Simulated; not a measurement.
The starting structures come from a database of crystals and need not be the phases stable at ambient conditions.

Crystal: InF3 (R-3c, not sure to be the ambient phase, 8 atoms a cell, 14.4 Å³ an atom); both levels run on this one cell.

Complex bands along the normal of (001) by the program (plane waves, PAW, no spin-orbit coupling). r2SCAN gives a gap of 5.08 eV and a slowest mid-gap decay of 0.440 1/Å.

Problem. What does PBE give on the same cell, and what does that do to the current through 2 nm?

Solution. Gap 4.29 eV, κ = 0.405 1/Å. The mid-gap transmission through 2 nm changes by exp(2 × 20 × (0.440 − 0.405)) = a factor of 4.1 against r2SCAN.

The program is a quantum-chemistry and plane-wave code.
